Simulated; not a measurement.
**TiC: isotropic strain +1.45 %**

The reference is TiC in the rock salt structure (space group Fm-3m, No. 225; a = 4.293 Å; relaxed with 0.1 eV smearing).

One thing is altered: an isotropic linear strain of +1.45 %, atoms relaxed at fixed cell.

Calculations: Kohn–Sham DFT with the PBEsol functional, run with PAW and 420 eV plane waves, no SOC. k-mesh 23×23×23 (Γ-centred); smearing 0.1 eV (Fermi–Dirac).

```json
[
 {"quantity": "volume per atom", "base": "9.89 Å³", "changed": "10.33 Å³", "shift": "+0.44 Å³"},
 {"quantity": "space group", "base": "Fm-3m (No. 225)", "changed": "Fm-3m (No. 225)", "shift": "–"},
 {"quantity": "shortest interatomic distance", "base": "4.057 bohr", "changed": "4.115 bohr", "shift": "+0.059 bohr"},
 {"quantity": "energy relative to the base (free energy F)", "base": "0 meV/atom", "changed": "+15 meV/atom", "shift": "+15 meV/atom"},
 {"quantity": "pressure", "base": "0.0 GPa", "changed": "-10.6 GPa", "shift": "-10.6 GPa"},
 {"quantity": "band gap", "base": "zero", "changed": "zero", "shift": "–"}
]
```

Final structure:

```yaml
crystal:
  lattice:
    - [0.00000, 2.17781, 2.17781]
    - [2.17781, 0.00000, 2.17781]
    - [2.17781, 2.17781, 0.00000]
  atoms:
    - { symbol: C, position: [0.00000, 0.00000, 0.00000] }
    - { symbol: Ti, position: [0.50000, 0.50000, 0.50000] }
```

Relaxations can't break the symmetry they start with, and stability was not tested. No spin polarisation for TiC.
